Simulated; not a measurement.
Start of a relaxation of Pt 15R (hcchc) (a stacking that need not occur in nature):

```xyz
15
Lattice="2.8086 0.0000 0.0000 -1.4043 2.4324 0.0000 0.0000 0.0000 34.3987" Properties=species:S:1:pos:R:3 pbc="T T T"
Pt     0.0000     0.0000     0.0000
Pt     0.0000     3.2431     2.2933
Pt     0.0000     1.6216     4.5865
Pt     0.0000     0.0000     6.8797
Pt     0.0000     1.6216     9.1730
Pt     0.0000     3.2431    11.4663
Pt     0.0000     1.6216    13.7595
Pt     0.0000     0.0000    16.0527
Pt     0.0000     3.2431    18.3460
Pt     0.0000     0.0000    20.6393
Pt     0.0000     1.6216    22.9325
Pt     0.0000     0.0000    25.2258
Pt     0.0000     3.2431    27.5190
Pt     0.0000     1.6216    29.8122
Pt     0.0000     3.2431    32.1055
```

Calculation: PBE (plane waves to 420 eV, PAW). Spin–orbit coupling is left out. Its k-point mesh 27×27×3, Fermi–Dirac width 0.1 eV.

Held fixed: nothing of the cell; free forces relaxed under 0.01 eV/Å.

What does it relax into, and how much energy is released?

The energy falls by 0.028 eV, and the end has space group R-3m, which the start had and the run cannot lower.

```xyz
15
Lattice="2.7947 0.0000 0.0000 -1.3973 2.4203 0.0000 0.0000 0.0000 34.8160" Properties=species:S:1:pos:R:3 pbc="T T T"
Pt     0.0000     0.0000     0.0050
Pt     0.0000     3.2270     2.3331
Pt     0.0000     1.6135     4.6301
Pt     0.0000     0.0000     6.9582
Pt     0.0000     1.6135     9.2843
Pt     0.0000     3.2270    11.6103
Pt     0.0000     1.6135    13.9384
Pt     0.0000     0.0000    16.2354
Pt     0.0000     3.2270    18.5635
Pt     0.0000     0.0000    20.8896
Pt     0.0000     1.6135    23.2157
Pt     0.0000     0.0000    25.5437
Pt     0.0000     3.2270    27.8407
Pt     0.0000     1.6135    30.1688
Pt     0.0000     3.2270    32.4949
```
